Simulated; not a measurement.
Na2Te: strain along the normal

Na2Te (antifluorite, Fm-3m, 31.705 Å³/atom and stress up to 0.01 GPa in the relaxed cell) under an equal strain ε in the (001) plane with the normal axis free, as in a coherent film. PBEsol in a plane-wave DFT program (PAW, default set), 420 eV, 8×8×8 Γ-centred mesh, Fermi-Dirac smearing 0.05 eV; ions are relaxed, or left where forces stay under 0.02 eV/Å, within the symmetry of each cell.

Here s stands for strain and y for normal strain.

```
strain (%)  normal strain (%)
----------  -----------------
-1.50                    1.20
-1.00                    0.80
-0.50                    0.41
0.00                     0.00
0.50                    -0.36
1.00                    -0.73
1.50                    -1.10
3.00                        ?
```

Fit y of the 7 rows that show it with a straight line. Means: s 0, y 0.031. About the means, the sum of products is -5.3650 and the sum of squares of s is 7.0000; the slope is their ratio. Least squares gives y = 0.031 - 0.7664·s. Residuals (row less fit): 0.019, 0.003, -0.004, -0.031, -0.008, 0.005, 0.019; standard error 0.019 (degrees of freedom: 5). The slope, -0.766 ± 0.007, is the elastic response of the normal axis, −2C12/C11 for this plane.

Predict the withheld y at s = 3.00 from the fit, and compare with the calculation.

y = 0.031 - 0.7664 × 3.0 = -2.268%. The calculation gives -2.16%, 0.108% above the prediction (3.2 % of the range of y in the table). The row lies outside the fitted rows, so this is an extrapolation. From the scatter of the fitted rows alone, a prediction at this place has a standard error of 0.030%, so the miss is 3.6 times that.

A polynomial of degree 2 through the 12 other runs of the series gives -2.17 there, so most of the miss is curvature that the fit leaves out. The start is a measured cell from the literature; how it stands against other phases or cation orders wasn't checked. Spin-orbit coupling is left out, which can shift these values for the heavy elements here. Rows are the converged runs of the series near zero and its far end, less any whose ions stayed unrelaxed beside relaxed ones; series whose fitted rows scatter by over a few per cent of the range, as at a crossing or softening among them, aren't shown in this form. Most that stay on the fit to the last digits aren't either.
